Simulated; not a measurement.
The parent structure is ZnSiP2 in the chalcopyrite structure (space group I-42d, No. 122; a = 5.419 Å, c = 10.539 Å).

(Cell as relaxed with PBE.)

Levels (PAW): PBE (420 eV, no spin-orbit coupling); r2SCAN (500 eV, spin-orbit coupling left out).

Each level relaxes its own structure.

```csv
base,PBE,r2SCAN
volume per atom,19.34 Å³,18.92 Å³
lattice parameter a,5.419 Å,5.378 Å
band gap,1.36 eV,1.55 eV
```

It is then changed as follows: cell and atoms relaxed at a pressure of 4.2 GPa.

| quantity | PBE | r2SCAN |
|---|---|---|
| hole mass | 0.18 mₑ along c, 0.37 mₑ across (at Γ) | ? |
| mean gap deformation potential ΔEg/Δln V | +2.4 eV | ? |
| valence-band top at Γ (three highest levels, from the VBM) | 0.00, -0.13, -0.13 eV | ? |

Problem. What does r2SCAN give?

Solution. 
- hole mass, r2SCAN: 0.20 mₑ along c, 0.36 mₑ across (at Γ)
- mean gap deformation potential ΔEg/Δln V, r2SCAN: +2.3 eV
- valence-band top at Γ (three highest levels, from the VBM), r2SCAN: 0.00, -0.13, -0.13 eV

The two agree on the valence-band top at Γ. Neither level is exact; r2SCAN is the comparison here, not a measurement.

Load acts through the strain it causes; cell and atoms are relaxed under it. Effective masses come from finite differences of ±0.01 Å⁻¹. No phonon test of stability was made.
